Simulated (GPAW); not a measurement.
# σxx against uniaxial strain in rock-salt SrO (space group 225): C11 (GPAW, PBEsol)

```
SrO
1.0
    0.00000     2.56714     2.56714
    2.52863     0.00000     2.56714
    2.52863     2.56714     0.00000
Sr O
1 1
Direct
  0.00000   0.00000   0.00000
  0.50000   0.50000   0.50000
```

Computed with PBEsol, GPAW PAW datasets PBEsol (made by gpaw-setup) (plane waves; GPAW). Settings: mode = pw; ecut = 1040 eV; xc = PBEsol; kpts = 12 12 12; mesh shift (steps) = 0 0 0; occupations.name = fermi-dirac; occupations.width = 0.01 eV; nbands = -6; convergence.density = 1e-06 e/electron; convergence.energy = 1e-06 eV/electron; convergence.bands = -4; symmetry.symmorphic = false; symmetry.tolerance = 0.0005; maxiter = 120. The cell above is the first row's. The rows stretch one cube axis (x) by the strain ε and hold the other two. Stress is positive in tension. In all rows fractional positions and the k mesh are held.

| ε (%) | σxx (GPa) |
|---|---|
| -1.5 | -3.02 |
| -1.0 | -1.95 |
| -0.5 | -0.94 |
| 0.0 | 0.01 |
| 0.5 | 0.89 |
| 1.0 | 1.72 |
| 1.5 | 2.49 |
| 2.0 | ? |

### Question
Using a parabola, estimate the missing σxx at ε = 2.0 from the other rows, showing the fit.

### Answer
Least squares gives σxx = 0.007 + 1.8357·ε - 0.1210·ε². Residuals (row less fit): -0.001, 0.000, 0.001, 0.003, -0.005, -0.002, 0.002; standard error 0.003 (degrees of freedom: 4). The slope at ε = 0, 1.8357 GPa per cent, gives C11 ≈ 100 × 1.8357 = 184 GPa, for the static lattice. At the withheld row, σxx = 0.007 + 1.8357 × 2.0 - 0.1210 × 2.0² = 3.194 GPa. The calculation gives 3.22 GPa, 0.026 GPa above the prediction (0.4 % of the range of σxx in the table). The row lies outside the fitted rows, so this is an extrapolation. From the scatter of the fitted rows alone, a prediction at this place has a standard error of 0.006 GPa, so the miss is 4.5 times that.

Carrying the step between the two nearest rows on in a straight line would have given 3.26, off by 0.04; series whose last step already gives the withheld value aren't shown. The reference cell has the volume at which an earlier scan in this program and functional put its minimum by a fit. The runs keep the symmetry of the cell, so they don't test it for distortions. The unstrained cell stands at a pressure of -0.01 GPa, and the constants belong to that pressure. By symmetry this strain leaves no force on the atoms; the largest in the rows is 0.000 eV/Å. Cutoffs and mesh are single choices, not tested for convergence of this quantity. Series with a scatter that would blur these digits, or in which a gap closes, are not shown. Strain series were run only where this level's volume lies within 10 % of a first guess from the measured size.

Terms beyond the fitted order, or numerical noise in single rows, can give a miss of this size; the table doesn't tell which.
